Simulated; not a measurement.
Starting geometry of a relaxation of a model of amorphous B$_{20}$Te$_{30}$, as a machine-learned potential (CHGNet) left it. It is a model cell: composition and starting density were chosen by hand, and all elements were melted together.

```xyz
50
Lattice="11.0502 0.0000 0.0000 0.0000 11.0502 0.0000 0.0000 0.0000 11.0502" Properties=species:S:1:pos:R:3 pbc="T T T"
B      7.5820     7.5923     9.2675
B     10.9808     8.9688     4.7657
B      1.8064     5.8181    10.4035
B      1.5279     9.4948     5.3006
B     10.0118    10.2478     3.9420
B      5.3361     1.0129     0.0355
B      2.5303     4.9457     9.0427
B     10.0527     7.4675     4.9788
B      1.8769     0.7858     3.5085
B      8.5342     4.9421     8.2126
B      8.3470     7.8488     4.4709
B      1.0344     4.4058     9.7024
B     10.4373     0.1844     2.5458
B      0.0114     0.7337     4.0922
B      2.7588    10.5357     4.3496
B      1.4126     0.2902     5.1284
B      4.2526     1.7532     9.9064
B      8.2131     6.6603     7.8704
B      9.8559     8.5029     3.5787
B     10.9302    10.5403     5.4438
Te     9.8926    10.9490     7.3084
Te    10.8329     5.4826     4.5159
Te     4.7994    10.9892     4.9483
Te     5.1779    10.0995     0.8863
Te     6.8133     7.1141     6.1875
Te     2.8882     5.7428     7.1111
Te    10.1424     7.7850     1.5752
Te     5.3534     2.8722     4.9486
Te     2.3391     0.9019     9.4741
Te     6.3793     2.2932     1.4033
Te     3.0309     5.8365     1.1514
Te     2.0359     1.7292     6.6526
Te    10.0066     2.6316     4.2697
Te     7.1074     6.5665     3.2789
Te     7.8375    10.0153     4.2572
Te     7.3828     3.5746     7.0111
Te     8.6197     9.4804     9.5753
Te    10.5301     3.8730     8.3175
Te     4.4059     3.9290     9.4813
Te     5.5409     7.9925     9.8492
Te     8.0041     5.6227    10.2073
Te     1.2777    11.0486     1.5351
Te     2.9792     2.6263     3.1702
Te    10.1837     7.3673     7.1791
Te     2.7002     8.4407     3.6822
Te     2.5468     8.7049     7.0916
Te     9.0969     1.0881     1.1688
Te     1.0679     7.8302    10.3949
Te     0.6081     4.0659     0.6924
Te     5.9059     0.7254     8.9163
```

Calculation: PBE-D3(BJ), scalar-relativistic without spin-orbit coupling, PAW (unnamed code default set, large-core Te) (plane waves to 420 eV). Sampling: one k-point at (1/4, 1/4, 1/4); Fermi-Dirac width 0.05 eV; no spin polarisation. The cell may change its volume, not its shape.

Cut-offs for bonds: B-B 2.06 Å, B-Te 2.54 Å, Te-Te 3.31 Å.

Task: What does the relaxation do?

Result: The energy falls by 209 meV/atom in 72 steps, and the largest force component goes from 1.63 to 0.024 eV/Å. Self-consistency was reached. The volume changes by -13.7 %, to 1163.9 Å³ (the energy change holds a step of up to some meV/atom where a fresh plane-wave basis is taken at the new cell). Stress components of up to 0.7 GPa stay. Mean coordination at one set of cut-offs (metal atoms count anions alone where O, N, F or Cl are present): B 4.85 to 4.90, Te 2.17 to 3.13.

Task: How do the atoms move (Å, apart from the cell's own change and a common shift)?

Result: 
```tsv
atom	dx	dy	dz
Te47	1.57	0.06	-0.96
Te42	0.58	-1.49	-0.58
Te44	-1.29	0.91	-0.38
Te36	-0.87	-0.63	1.00
B17	-0.30	0.25	1.37
Te48	-0.30	0.26	-1.34
Te37	-0.19	-0.39	1.20
Te41	-0.32	-0.48	1.09
Te28	0.68	-0.30	-0.95
B18	-0.71	-0.60	0.77
B13	1.13	-0.06	-0.38
Te25	-0.89	-0.45	0.64
Te26	0.29	-1.04	-0.48
B10	-0.52	-0.52	0.84
Te30	0.87	-0.38	-0.07
Te35	0.25	0.21	-0.85
B1	-0.28	-0.38	0.71
Te32	-0.69	0.47	0.15
B3	0.10	0.43	-0.66
Te38	-0.38	0.66	-0.20
Te43	0.04	0.15	-0.77
Te39	0.02	0.22	0.67
B5	0.45	0.12	-0.52
Te34	-0.34	-0.05	0.57
Te50	0.20	-0.55	0.26
B4	0.09	0.56	0.18
Te46	0.25	0.51	0.15
Te24	-0.06	-0.30	0.46
Te22	0.53	0.16	0.00
B16	0.07	0.48	-0.13
Te27	0.15	-0.42	-0.16
Te31	-0.16	0.36	-0.26
Te40	-0.45	-0.05	-0.05
Te29	0.09	-0.05	0.45
B14	0.15	0.28	-0.33
Te33	-0.23	0.31	-0.22
Te21	-0.14	0.32	-0.26
B20	0.09	0.24	-0.29
B2	0.28	0.11	-0.24
B15	0.10	0.32	-0.07
B9	0.05	0.12	-0.31
B12	-0.12	0.25	-0.15
Te23	0.20	0.11	0.21
B6	0.01	-0.14	0.27
Te45	-0.22	0.02	0.10
B8	0.15	0.18	-0.05
B19	0.06	0.04	-0.22
B11	0.09	0.19	-0.07
B7	0.03	-0.05	-0.20
Te49	-0.09	0.04	0.04
```
